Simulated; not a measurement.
Start of a relaxation of fcc Pt (1 1 1) on wurtzite GaN (0 0 1) (film strained to the substrate, started from cuts of the bulks and a machine-learned relaxation), prepared with a machine-learned potential:

```xyz
52
Lattice="5.5746 0.0000 -0.0269 -2.7873 4.8277 0.0071 -1.5255 -1.6452 25.7547" Properties=species:S:1:pos:R:3 pbc="T T T"
Ga    -0.8170     1.5251     0.9965
Ga     1.8529    -0.0437     0.9804
Ga     1.4919     3.3866     1.0133
Ga     0.9010     1.6163     3.6706
Ga     3.6840     0.0177     3.6644
Ga    -1.8892     3.2256     3.6676
N     -0.9569     1.6181     3.0619
N      1.8240     0.0088     3.0509
N      1.8185     3.2319     3.0695
N      0.9088     1.6191     5.6307
N      3.6954     0.0121     5.6217
N     -1.8789     3.2282     5.6356
Ga    -0.9475     1.6222     6.2923
Ga     1.8398     0.0088     6.2797
Ga     1.8427     3.2302     6.2779
Ga     0.9271     1.6225     8.8834
Ga     3.7136     0.0162     8.8907
Ga    -1.8578     3.2342     8.8940
N     -0.9358     1.6214     8.2452
N      1.8559     0.0138     8.2323
N      1.8523     3.2348     8.2318
N      0.9457     1.6220    10.8344
N      3.7322     0.0217    10.8486
N     -1.8348     3.2388    10.8441
Ga    -0.8992     1.6439    11.5072
Ga     1.8656     0.0187    11.5030
Ga     1.8896     3.2232    11.4753
Ga     0.9788     1.6437    14.1915
Ga     3.7832     0.0032    13.9663
Ga    -1.8099     3.2514    14.2118
N     -0.8677     1.6651    13.4582
N      1.8772     0.0200    13.4535
N      1.9305     3.2063    13.4103
N      1.1871     1.7280    16.1137
N      3.9048    -0.0625    15.8048
N     -1.9152     3.1992    16.1704
Pt     0.1380     1.2739    17.7420
Pt    -2.5093     1.3464    16.8887
Pt     1.9074    -0.9549    17.7556
Pt    -0.9809    -1.1748    17.2839
Pt    -2.3048     3.0011    19.9744
Pt     0.4921     3.0185    20.0138
Pt    -0.9338     0.5870    20.0744
Pt     1.8828     0.6156    19.9870
Pt     3.2879    -0.2017    22.3691
Pt     0.5216    -0.2353    22.2995
Pt     1.9362     2.2205    22.2686
Pt    -0.8736     2.2072    22.3594
Pt     0.6280     1.3709    24.5303
Pt    -2.2122     1.4436    24.8325
Pt     1.9262    -1.0348    24.8397
Pt    -0.8859    -0.9784    24.7128
```

The numbers are results of PBE (plane waves to 420 eV, PAW), not measurements. Scalar-relativistic, without spin–orbit coupling; the runs are not spin-polarised. Its k-point mesh 6×6×1, Fermi–Dirac width 0.05 eV.

Held fixed: cell quantities a, b, gamma; free forces relaxed under 0.04 eV/Å.

### Question
What does it relax into, and how much energy is released?

### Answer
The energy falls by 1.008 eV, and the end has space group P1.

```xyz
52
Lattice="5.5744 -0.0002 -0.0534 -2.7876 4.8275 -0.0310 -1.6489 -1.9194 25.5739" Properties=species:S:1:pos:R:3 pbc="T T T"
Ga    -0.9944     1.4272     0.9756
Ga     1.8788    -0.0832     0.9737
Ga     1.3938     2.8589     0.8956
Ga     0.8036     1.4406     3.5919
Ga     3.5945    -0.1736     3.5695
Ga    -1.9942     3.0524     3.5403
N     -1.0561     1.4272     2.9436
N      1.7332    -0.1652     2.9358
N      1.7067     3.0342     2.8657
N      0.8226     1.4647     5.5510
N      3.6104    -0.1467     5.5326
N     -1.9697     3.0746     5.5222
Ga    -1.0356     1.4765     6.2058
Ga     1.7561    -0.1431     6.2025
Ga     1.7619     3.0834     6.1683
Ga     0.8487     1.5048     8.8070
Ga     3.6407    -0.1010     8.8120
Ga    -1.9309     3.1097     8.8285
N     -1.0148     1.4972     8.1717
N      1.7759    -0.1158     8.1714
N      1.7783     3.1081     8.1361
N      0.8646     1.5311    10.7713
N      3.6580    -0.0754    10.7840
N     -1.9087     3.1292    10.7966
Ga    -0.9693     1.5320    11.4831
Ga     1.7947    -0.0638    11.4383
Ga     1.8074     3.1400    11.3974
Ga     0.9293     1.5938    14.1288
Ga     3.6456    -0.0865    14.0115
Ga    -1.8812     3.1857    14.0396
N     -0.9462     1.5413    13.4783
N      1.7926    -0.0321    13.3987
N      1.8348     3.1636    13.3530
N      1.3190     1.6883    16.0592
N      3.3228    -0.5478    15.9244
N     -1.9667     3.1245    15.9948
Pt     0.2200     1.0745    17.5898
Pt    -2.2973     1.2647    16.6628
Pt     2.0333    -1.0964    17.5057
Pt    -0.8383    -1.3295    17.0925
Pt    -2.2421     2.9199    19.6281
Pt     0.5729     2.9412    19.7566
Pt    -0.8882     0.4922    19.8431
Pt     1.9618     0.5147    19.7812
Pt     3.2964    -0.3024    22.1857
Pt     0.5100    -0.3348    22.1130
Pt     1.9305     2.1213    22.0492
Pt    -0.9073     2.1258    22.0803
Pt     0.5095     1.3152    24.2935
Pt    -2.3577     1.2196    24.6821
Pt     1.7189    -1.1940    24.5440
Pt    -1.0252    -1.1048    24.6613
```
